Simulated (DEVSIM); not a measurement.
Structure: Pd/Ta2O5/p-InP capacitor, at 300 K.

```
layer (left to right)  material  thickness (nm)  Na (cm⁻³)
---------------------  --------  --------------  ---------
1                         Ta2O5            9.20          -
2                           InP            8100       6e15
```

Metal gate on the left, work function 5.2 eV. Fixed charge at the semiconductor interface 2.9e11 cm⁻² (in units of +e); no interface traps.

This is a model device: material constants are rounded textbook-type values typed into the input, and sizes, dopings and lifetimes were drawn at random. Values at 300 K.

| parameter | Ta2O5 | InP |
|---|---|---|
| gap (eV) | 4.4 | 1.344 |
| affinity (eV) | 3.3 | 4.38 |
| permittivity | 24 | 12.5 |
| Nc (cm⁻³) | - | 5.7e17 |
| Nv (cm⁻³) | - | 1.1e19 |

Simulated with DEVSIM: 1D Poisson equation in equilibrium, Boltzmann statistics, complete ionisation; no quantum confinement or tunnelling. Metal contacts follow the ideal Schottky-Mott rule: no Fermi-level pinning, no interface dipoles.

Q: Tabulate band edges, carrier densities and field at 0.3 V on the gate.

A: Energies count from the Fermi level of the right contact; mesh points crowd at the junctions.

```tsv
x (μm)	Ec (eV)	Ev (eV)	n (cm⁻³)	p (cm⁻³)	field (V/cm)
0.000	1.600	-2.800	< 1e2	< 1e2	-4900
0.001450	1.599	-2.801	< 1e2	< 1e2	-4900
0.004095	1.598	-2.802	< 1e2	< 1e2	-4900
0.007223	1.596	-2.804	< 1e2	< 1e2	-4900
0.009281	0.516	-0.828	1.2e9	130000	33000
0.01094	0.521	-0.823	1.0e9	160000	32000
0.01503	0.534	-0.810	6.0e8	270000	32000
0.03018	0.582	-0.762	9.6e7	1700000	31000
0.06148	0.674	-0.670	2800000	6.0e7	28000
0.1370	0.860	-0.484	2000	8.2e10	21000
0.3194	1.107	-0.236	< 1e2	1.2e15	6100
0.9936	1.150	-0.194	< 1e2	6.0e15	≈ 0
2.387	1.150	-0.194	< 1e2	6.0e15	≈ 0
5.124	1.150	-0.194	< 1e2	6.0e15	≈ 0
7.199	1.150	-0.194	< 1e2	6.0e15	≈ 0
7.720	1.150	-0.194	< 1e2	6.0e15	≈ 0
7.948	1.150	-0.194	< 1e2	6.0e15	≈ 0
8.043	1.150	-0.194	< 1e2	6.0e15	≈ 0
8.089	1.150	-0.194	< 1e2	6.0e15	≈ 0
8.102	1.150	-0.194	< 1e2	6.0e15	≈ 0
8.107	1.150	-0.194	< 1e2	6.0e15	≈ 0
8.109	1.150	-0.194	< 1e2	6.0e15	≈ 0
```
